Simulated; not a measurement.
Consider an 8-atom supercell of InAs in the zinc blende structure (space group F-43m, No. 216) at its relaxed geometry.

```xyz
8
Lattice="-6.1866 0.0000 0.0000 0.0000 0.0000 6.1866 0.0000 6.1866 0.0000" Properties=species:S:1:pos:R:3 pbc="T T T"
As    -1.5467     4.6400     4.6400
As    -4.6400     1.5467     4.6400
As    -4.6400     4.6400     1.5467
As    -1.5467     1.5467     1.5467
In     0.0000     0.0000     0.0000
In    -3.0933     3.0933     0.0000
In    -3.0933     0.0000     3.0933
In     0.0000     3.0933     3.0933
```

Level of theory: PBE, no spin-orbit coupling, earlier PAW set.

For the base:

| Quantity | Result |
|---|---|
| Pressure | 0.0 GPa |

The change: one In atom is added in an open site at fractional coordinates (0, 0, 0.5) of the cell above, starting 2.68 Å from the nearest host atom, atoms relaxed at fixed cell, starting from a slightly rattled geometry.

Task: How does this affect the pressure?

Result: The pressure goes from zero to 8.8 GPa.

Task: Estimate the effect on the final site of the added atom.

Result: The final site of the added atom is 4 As at 2.78 Å and 6 In at 3.09 Å.

Task: What happens to the largest displacement of a host atom from its site in the perfect cell?

Result: The largest displacement of a host atom from its site in the perfect cell comes out as 0.10 Å.

The cell is small, so the values are those of an ordered compound at a high defect concentration; dilute-limit values will differ. The mesh was chosen for an insulator and is coarse for the gapless case. All final runs are without spin polarisation. The defect cell is not spin-polarised.
